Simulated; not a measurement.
## Hypothetical diamond V, thickness series

Take V in the diamond structure (space group Fd-3m, No. 227; a = 5.3624 Å; ferromagnetic; a hypothetical phase, not in the database extracts checked) as the base. Axes: x, y, z lie along the cube axes.

Free-standing slabs (2 atom(s) a layer) normal to [110] with 15 Å of vacuum; in-plane cell held at bulk, atoms relaxed. The slabs were cut from the diamond structure, but their atoms moved far from it: 5 layers end thinner than 4, and 2 and 4 layers form short V–V pairs. The rows therefore compare differently rebuilt films, not diamond V at growing thickness.

Computed with DFT with PBEsol, PAW potentials and a 420 eV plane-wave cutoff, no spin-orbit coupling.

```tsv
change	largest site moment	thickness between the outermost nuclei	magnetic state	shortest interatomic distance
base	1.38 μB	–	ferromagnetic	2.322 Å
1 layer	0.43 μB	–	ferromagnetic	2.084 Å
2 layers	0.00 μB	1.64 Å	non-magnetic	1.717 Å
3 layers	0.00 μB	2.18 Å	non-magnetic	2.181 Å
4 layers	0.00 μB	5.99 Å	non-magnetic	1.724 Å
5 layers	0.00 μB	4.73 Å	non-magnetic	2.368 Å
```

Other magnetic orders of these hypothetical cells were not ruled out. Whether these cells are dynamically stable was not tested. Seeded moments were not kept for 2 layers, 3 layers, 4 layers and 5 layers.
